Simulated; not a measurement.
Step 5 of a relaxation of a melt-quenched model of amorphous Si30N40W. It is a model cell: composition and starting density were chosen by hand, and all elements were melted together.

```
WN40Si30
1.0
    9.30528     0.00000     0.00000
    0.00000     9.30528     0.00000
    0.00000     0.00000     9.30528
Si N W
30 40 1
Direct
  0.94789   0.68651   0.05453
  0.12492   0.43149   0.01270
  0.44266   0.98151   0.94888
  0.11993   0.70278   0.76341
  0.43754   0.52407   0.18041
  0.84872   0.24173   0.10311
  0.35143   0.79763   0.43104
  0.11087   0.94779   0.95842
  0.17283   0.54385   0.24884
  0.58988   0.80808   0.24192
  0.89144   0.47944   0.87745
  0.48286   0.78290   0.71698
  0.46957   0.28685   0.62763
  0.54541   0.26462   0.04210
  0.26961   0.21426   0.83886
  0.58735   0.59374   0.47856
  0.78275   0.93048   0.47470
  0.61749   0.63788   0.96436
  0.00719   0.04659   0.73736
  0.65095   0.23937   0.34559
  0.01152   0.20694   0.40122
  0.91443   0.94859   0.23326
  0.09155   0.78447   0.47642
  0.86188   0.48351   0.30640
  0.36921   0.25119   0.32548
  0.22422   0.08544   0.53736
  0.66634   0.09852   0.82487
  0.79302   0.24203   0.64569
  0.35437   0.79509   0.12538
  0.93021   0.51066   0.55958
  0.97739   0.59720   0.21296
  0.75569   0.35405   0.22594
  0.41798   0.87748   0.27923
  0.41836   0.16495   0.94766
  0.56221   0.61883   0.28816
  0.23658   0.89867   0.53664
  0.94945   0.13249   0.22098
  0.83261   0.08905   0.75124
  0.32438   0.42146   0.27917
  0.04751   0.12545   0.57673
  0.21149   0.16780   0.37254
  0.50573   0.75851   0.53189
  0.04829   0.59679   0.91114
  0.70248   0.17054   0.99895
  0.77313   0.55541   0.46173
  0.58427   0.64904   0.78980
  0.51454   0.21034   0.21139
  0.05403   0.87140   0.79770
  0.53983   0.94990   0.79758
  0.94984   0.34890   0.99150
  0.79427   0.61257   0.98128
  0.28431   0.90999   0.00493
  0.30919   0.68717   0.76135
  0.11654   0.11493   0.87933
  0.29401   0.62798   0.11763
  0.62265   0.24791   0.72265
  0.00022   0.40215   0.41424
  0.20950   0.68239   0.37903
  0.50330   0.23349   0.45690
  0.47969   0.47780   0.59261
  0.98775   0.86878   0.07982
  0.32375   0.17580   0.66542
  0.02893   0.65949   0.60707
  0.73126   0.91693   0.27429
  0.52166   0.46413   0.01266
  0.24361   0.39240   0.87232
  0.54090   0.79124   0.05644
  0.79575   0.18395   0.46412
  0.87833   0.40812   0.70454
  0.96185   0.88735   0.40088
  0.41473   0.50427   0.78904
```

Computed with PBE, scalar-relativistic without spin-orbit coupling (plane waves to 420 eV, PAW). Sampling: the zone centre alone; Fermi-Dirac width 0.02 eV; no spin polarisation.

Problem. Give the forces on the atoms.

Solution. 
| atom | Fx | Fy | Fz |
|---|---|---|---|
| Si1 | -0.11 | -0.03 | 0.14 |
| Si2 | 0.03 | 0.04 | -0.08 |
| Si3 | -0.04 | 0.09 | -0.17 |
| Si4 | 0.10 | 0.07 | 0.03 |
| Si5 | 0.13 | -0.06 | -0.11 |
| Si6 | -0.01 | 0.02 | -0.10 |
| Si7 | -0.06 | -0.02 | 0.05 |
| Si8 | 0.02 | 0.03 | -0.05 |
| Si9 | -0.08 | -0.15 | 0.14 |
| Si10 | -0.05 | 0.05 | -0.08 |
| Si11 | -0.12 | 0.05 | -0.06 |
| Si12 | -0.01 | 0.00 | -0.02 |
| Si13 | 0.02 | 0.05 | -0.09 |
| Si14 | -0.04 | 0.12 | -0.13 |
| Si15 | -0.01 | -0.01 | -0.09 |
| Si16 | -0.09 | -0.06 | 0.03 |
| Si17 | 0.03 | -0.25 | -0.12 |
| Si18 | -0.08 | -0.09 | 0.13 |
| Si19 | -0.02 | 0.02 | 0.01 |
| Si20 | 0.05 | -0.05 | 0.04 |
| Si21 | -0.28 | -0.01 | 0.13 |
| Si22 | 0.06 | 0.15 | -0.15 |
| Si23 | 0.10 | 0.06 | 0.01 |
| Si24 | -0.08 | -0.02 | -0.04 |
| Si25 | -0.06 | -0.11 | -0.02 |
| Si26 | -0.06 | 0.04 | -0.05 |
| Si27 | 0.10 | 0.04 | 0.09 |
| Si28 | -0.09 | -0.05 | 0.04 |
| Si29 | 0.07 | 0.00 | -0.02 |
| Si30 | -0.13 | -0.07 | 0.00 |
| N31 | 0.03 | 0.13 | -0.04 |
| N32 | 0.03 | 0.02 | 0.01 |
| N33 | 0.02 | 0.01 | 0.00 |
| N34 | 0.11 | 0.00 | 0.09 |
| N35 | 0.03 | 0.03 | 0.02 |
| N36 | 0.03 | -0.03 | -0.04 |
| N37 | 0.02 | -0.05 | -0.06 |
| N38 | 0.01 | 0.03 | -0.06 |
| N39 | -0.02 | 0.12 | 0.09 |
| N40 | 0.13 | -0.11 | 0.01 |
| N41 | 0.08 | 0.02 | -0.07 |
| N42 | -0.06 | 0.12 | 0.01 |
| N43 | 0.08 | -0.09 | 0.01 |
| N44 | 0.05 | 0.00 | -0.01 |
| N45 | 0.07 | 0.00 | 0.00 |
| N46 | -0.12 | -0.05 | -0.11 |
| N47 | 0.03 | -0.03 | 0.06 |
| N48 | -0.01 | 0.05 | -0.01 |
| N49 | -0.02 | 0.00 | 0.02 |
| N50 | 0.09 | -0.04 | 0.16 |
| N51 | 0.08 | -0.03 | -0.17 |
| N52 | -0.07 | -0.10 | 0.06 |
| N53 | -0.01 | 0.11 | -0.06 |
| N54 | -0.05 | 0.05 | 0.01 |
| N55 | -0.07 | 0.03 | -0.11 |
| N56 | -0.03 | -0.04 | 0.05 |
| N57 | 0.14 | 0.05 | -0.08 |
| N58 | 0.06 | 0.02 | -0.06 |
| N59 | 0.00 | 0.07 | 0.00 |
| N60 | -0.04 | 0.02 | -0.01 |
| N61 | 0.01 | 0.03 | -0.01 |
| N62 | -0.05 | 0.00 | 0.09 |
| N63 | -0.01 | -0.04 | 0.04 |
| N64 | -0.03 | -0.15 | 0.23 |
| N65 | 0.04 | 0.09 | 0.12 |
| N66 | -0.15 | -0.09 | 0.16 |
| N67 | 0.01 | -0.04 | 0.09 |
| N68 | 0.09 | 0.20 | -0.06 |
| N69 | 0.01 | 0.01 | 0.03 |
| N70 | -0.10 | -0.01 | 0.10 |
| W71 | 0.30 | -0.12 | 0.08 |
(forces in eV/Å)
